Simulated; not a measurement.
## MoS₂ (P-3m1, No. 164, 12 atoms in the cell; start mp-1027525; a measured phase of this formula has another space group)

The numbers are results of PBEsol (PAW), not measurements.

Numerical settings: plane-wave cutoff 520 eV, 12×12×1 k mesh (along the axes of the cell as run), Fermi–Dirac smearing 0.01 eV, no spin polarisation, scalar-relativistic PAW data made under PBE.

Cell (relaxed at this level):

MoS₂ has the trigonal space group P-3m1 (No. 164), Pearson symbol hP12. Cell: a = b = 3.141 Å, c = 34.071 Å, α = β = 90.00°, γ = 120.00°. Mo1 on 2d is coordinated by 6 S at 2.392 Å (trigonal prismatic). Mo2 on 2d is surrounded by 6 S at 2.391 Å (trigonal prismatic). S1 on 2d has 3 Mo at 2.392 Å (trigonal pyramidal). S2 on 2d is coordinated by 3 Mo at 2.391 Å (trigonal pyramidal). S3 on 2d is coordinated by 3 Mo at 2.392 Å (trigonal pyramidal). S4 on 2d is surrounded by 3 Mo at 2.392 Å (trigonal pyramidal). (Neighbours: up to the widest gap in distance over summed covalent radii, below 1.35, at either atom; cation-cation and far metal-metal contacts left out.)

```yaml
band_gap: 1.10 eV
smallest_direct_gap_on_the_k_points_sampled: 1.76 eV
direct gap at Γ: 2.35 eV
```

Note: the cell holds a film of four MoS₂ layers, with a wide vacuum between the film and its periodic images along c. The gaps are those of this film, not of bulk MoS₂, and c is set by the vacuum. The level has no dispersion term, so the spacing of the layers within the film can rest on weak binding.

Spin–orbit coupling is not included.

Computed values are for the static lattice.

It cost very roughly 80 core-seconds of CPU time.

A start named mp-… is a Materials Project structure, which need not be a measured phase.

The program is an electronic-structure code.
